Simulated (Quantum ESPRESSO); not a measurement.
**Worked example: self-consistent single point of MnO (Fm-3m, 2 atoms in the cell) in Quantum ESPRESSO**

Method: PBE+U, SSSP 1.1.2 efficiency (PBE) pseudopotentials (plane waves; Quantum ESPRESSO).

Input:

```fortran
&control
    calculation = 'scf'
    prefix = 'mno'
    outdir = './tmp'
    pseudo_dir = './'
    tprnfor = .true.
    tstress = .true.
/
&system
    ibrav = 0
    nat = 2
    ntyp = 2
    ecutwfc = 55
    ecutrho = 440
    occupations = 'smearing'
    smearing = 'gaussian'
    degauss = 0.019992
    nspin = 2
    starting_magnetization(1) = 0.267
/
&electrons
    conv_thr = 1.0d-10
    mixing_beta = 0.3
/
ATOMIC_SPECIES
Mn    54.9380  mn_pbe_v1.5.uspp.F.UPF
O     15.9990  O.pbe-n-kjpaw_psl.0.1.UPF
ATOMIC_POSITIONS crystal
Mn    0.0000000000    0.0000000000    0.0000000000
O     0.5000000000    0.5000000000    0.5000000000
K_POINTS automatic
13 13 13  0 0 0
CELL_PARAMETERS angstrom
   0.0000000000     2.2230000000     2.2230000000
   2.2230000000     0.0000000000     2.2230000000
   2.2230000000     2.2230000000     0.0000000000
HUBBARD {ortho-atomic}
U Mn-3d 3.9
```

The program printed (abridged):

```
     file O.pbe-n-kjpaw_psl.0.1.UPF: wavefunction(s)  2P renormalized
     Message from routine setup:
     using ibrav=0 with symmetry is DISCOURAGED, use correct ibrav instead
     G-vector sticks info
     --------------------
     sticks:   dense  smooth     PW     G-vecs:    dense   smooth      PW
     Sum        1069     535    163                23049     8099    1459

     bravais-lattice index     =            0
     lattice parameter (alat)  =       5.9409  a.u.
     unit-cell volume          =     148.2672 (a.u.)^3
     number of atoms/cell      =            2
     number of atomic types    =            2
     number of electrons       =        21.00
     number of Kohn-Sham states=           15
     kinetic-energy cutoff     =      55.0000  Ry
     charge density cutoff     =     440.0000  Ry
     scf convergence threshold =      1.0E-10
     mixing beta               =       0.3000
     number of iterations used =            8  plain     mixing
     Exchange-correlation= SLA  PW   PBX  PBC
                           (   1   4   3   4   0   0   0)
     Hubbard projectors: ortho-atomic
     Hubbard parameters of DFT+U (Dudarev formulation) in eV:
     U(Mn-3d) =  3.9000

     crystal axes: (cart. coord. in units of alat)
               a(1) = (   0.000000   0.707107   0.707107 )
               a(2) = (   0.707107   0.000000   0.707107 )
               a(3) = (   0.707107   0.707107   0.000000 )

     reciprocal axes: (cart. coord. in units 2 pi/alat)
               b(1) = ( -0.707107  0.707107  0.707107 )
               b(2) = (  0.707107 -0.707107  0.707107 )
               b(3) = (  0.707107  0.707107 -0.707107 )

     ./mn_pbe_v1.5.uspp.F.UPF
     Pseudo is Ultrasoft + core correction, Zval = 15.0
     Using radial grid of  859 points,  6 beta functions with:
     Q(r) pseudized with  8 coefficients,  rinner =    0.950   0.950   0.950
                                                       0.950   0.950

     ./O.pbe-n-kjpaw_psl.0.1.UPF
     Pseudo is Projector augmented-wave + core cor, Zval =  6.0
     Shape of augmentation charge: BESSEL
     Using radial grid of 1095 points,  4 beta functions with:
     Q(r) pseudized with 0 coefficients

     atomic species   valence    mass     pseudopotential
     Mn               15.00    54.93800     Mn( 1.00)
     O                 6.00    15.99900     O ( 1.00)

     Starting magnetic structure
     atomic species   magnetization
     Mn              0.267
     O               0.000

     48 Sym. Ops., with inversion, found

   Cartesian axes

     site n.     atom                  positions (alat units)
         1        Mn     tau(   1) = (   0.0000000   0.0000000   0.0000000  )
         2        O      tau(   2) = (   0.7071068   0.7071068   0.7071068  )

     number of k points=    84  Gaussian smearing, width (Ry)=  0.0200
                       cart. coord. in units 2pi/alat
        k(    1) = (   0.0000000   0.0000000   0.0000000), wk =   0.0004552
        k(    2) = (   0.0543928   0.0543928  -0.0543928), wk =   0.0036413
        k(    3) = (   0.1087857   0.1087857  -0.1087857), wk =   0.0036413
   [... 81 lines left out ...]

     Dense  grid:    23049 G-vectors     FFT dimensions: (  40,  40,  40)

     Smooth grid:     8099 G-vectors     FFT dimensions: (  30,  30,  30)

     Initial potential from superposition of free atoms

     starting charge      20.4999, renormalised to      21.0000

     STARTING HUBBARD OCCUPATIONS:

     =================== HUBBARD OCCUPATIONS ===================
     ------------------------ ATOM    1 ------------------------
     Tr[ns(  1)] (up, down, total) =   5.00000  0.00000  5.00000
     Atomic magnetic moment for atom   1 =   5.00000
     SPIN  1
     eigenvalues:
       1.000  1.000  1.000  1.000  1.000
     SPIN  2
     eigenvalues:
       0.000  0.000  0.000  0.000  0.000

     Number of occupied Hubbard levels =    5.0000

     Atomic wfc used for Hubbard projectors are orthogonalized

     Self-consistent Calculation

     iteration #  1     ecut=    55.00 Ry     beta= 0.30
     Davidson diagonalization with overlap
     ethr =  1.00E-02,  avg # of iterations =  2.6

     =================== HUBBARD OCCUPATIONS ===================
     ------------------------ ATOM    1 ------------------------
     Tr[ns(  1)] (up, down, total) =   4.87273  0.13225  5.00498
     Atomic magnetic moment for atom   1 =   4.74048
     SPIN  1
     eigenvalues:
       0.969  0.969  0.978  0.978  0.978
     SPIN  2
     eigenvalues:
       0.013  0.013  0.013  0.047  0.047

     Number of occupied Hubbard levels =    5.0050

     total energy              =    -252.73343437 Ry
     estimated scf accuracy    <       0.58980238 Ry

     total magnetization       =     4.99 Bohr mag/cell
     absolute magnetization    =     4.99 Bohr mag/cell

     iteration #  2     ecut=    55.00 Ry     beta= 0.30
     Davidson diagonalization with overlap
     ethr =  2.81E-03,  avg # of iterations =  1.9

     total energy              =    -252.85321236 Ry
     estimated scf accuracy    <       0.03567025 Ry

     total magnetization       =     5.00 Bohr mag/cell
     absolute magnetization    =     5.00 Bohr mag/cell

     iteration #  3     ecut=    55.00 Ry     beta= 0.30
     Davidson diagonalization with overlap
     ethr =  1.70E-04,  avg # of iterations =  2.6

     negative rho (up, down):  0.000E+00 1.387E-04

     total energy              =    -252.86191483 Ry
     estimated scf accuracy    <       0.01659830 Ry

     total magnetization       =     5.00 Bohr mag/cell
     absolute magnetization    =     5.00 Bohr mag/cell

   [... 7 blocks of this kind left out ...]

     iteration # 11     ecut=    55.00 Ry     beta= 0.30
     Davidson diagonalization with overlap
     ethr =  2.68E-11,  avg # of iterations =  2.4

     negative rho (up, down):  0.000E+00 3.001E-04

     total energy              =    -252.86413585 Ry
     estimated scf accuracy    <          4.3E-09 Ry

     total magnetization       =     5.00 Bohr mag/cell
     absolute magnetization    =     5.00 Bohr mag/cell

     iteration # 12     ecut=    55.00 Ry     beta= 0.30
     Davidson diagonalization with overlap
     ethr =  2.07E-11,  avg # of iterations =  2.1

     negative rho (up, down):  0.000E+00 3.001E-04

     Magnetic moment per site  (integrated on atomic sphere of radius R)
     atom   1 (R=0.292)  charge= 12.5824  magn=  4.2889
     atom   2 (R=0.292)  charge=  5.9853  magn=  0.1809

     End of self-consistent calculation

     =================== HUBBARD OCCUPATIONS ===================
     ------------------------ ATOM    1 ------------------------
     Tr[ns(  1)] (up, down, total) =   4.97143  0.24986  5.22129
     Atomic magnetic moment for atom   1 =   4.72157
     SPIN  1
     eigenvalues:
       0.993  0.993  0.995  0.995  0.995
     SPIN  2
     eigenvalues:
       0.025  0.025  0.025  0.087  0.087

     Number of occupied Hubbard levels =    5.2213

     Number of k-points >= 100: set verbosity='high' to print the bands.

     the Fermi energy is    13.0957 ev

!    total energy              =    -252.86413586 Ry
     estimated scf accuracy    <          3.2E-11 Ry
     smearing contrib. (-TS)   =      -0.00004527 Ry
     internal energy E=F+TS    =    -252.86409059 Ry

     The total energy is F=E-TS. E is the sum of the following terms:
     one-electron contribution =    -109.05400528 Ry
     hartree contribution      =      65.78312240 Ry
     xc contribution           =     -34.33879439 Ry
     ewald contribution        =    -165.77564249 Ry
     Hubbard energy            =       0.03744512 Ry
     one-center paw contrib.   =      -9.51621595 Ry

     total magnetization       =     5.00 Bohr mag/cell
     absolute magnetization    =     5.00 Bohr mag/cell

     convergence has been achieved in  12 iterations

     negative rho (up, down):  0.000E+00 3.001E-04

     Forces acting on atoms (cartesian axes, Ry/au):

     atom    1 type  1   force =     0.00000000    0.00000000    0.00000000
     atom    2 type  2   force =    -0.00000000    0.00000000   -0.00000000

     Total force =     0.000000     Total SCF correction =     0.000000

     negative rho (up, down):  0.000E+00 3.001E-04
          total   stress  (Ry/bohr**3)                   (kbar)     P=       94.80
   0.00064446  -0.00000000  -0.00000000           94.80       -0.00       -0.00
  -0.00000000   0.00064446  -0.00000000           -0.00       94.80       -0.00
  -0.00000000  -0.00000000   0.00064446           -0.00       -0.00       94.80

   JOB DONE.
```

The run converged in 12 iterations.

The starting cell comes from a database of published, mostly measured structures (it also holds non-ambient and calculated ones), without a prior relaxation at this level. With one magnetic atom in the cell only a parallel order is possible, so this is ferromagnetic MnO and not its antiferromagnetic ground state, which needs a larger cell. With U or open f shells several self-consistent states can exist. With a pressure of about 9 GPa the cell is away from its equilibrium volume at this level.

Cost on one core of a shared machine: roughly 70 s.
